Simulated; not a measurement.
## BeS, response to strain

Start from BeS in the zinc blende structure (space group F-43m, No. 216; a = 4.8761 Å). Axes: x, y, z lie along the cube axes.

Strains are applied to the cell and any free atomic positions relax; under biaxial strain the out-of-plane vector relaxes too.

Calculations: PBE/PAW, scalar-relativistic without spin-orbit coupling.

Candidates:
(a) biaxial strain +2.50 %, plane normal [111], relaxed out of plane
(b) biaxial strain −1.67 %, plane normal [111], relaxed out of plane
(c) biaxial strain −0.42 %, plane normal [111], relaxed out of plane

Problem. Order them by out-of-plane strain, highest first.

Solution. (b) biaxial strain −1.67 %, plane normal [111], relaxed out of plane (+0.64 %), (c) biaxial strain −0.42 %, plane normal [111], relaxed out of plane (+0.16 %), (a) biaxial strain +2.50 %, plane normal [111], relaxed out of plane (-0.91 %)

No phonon test of stability was made.
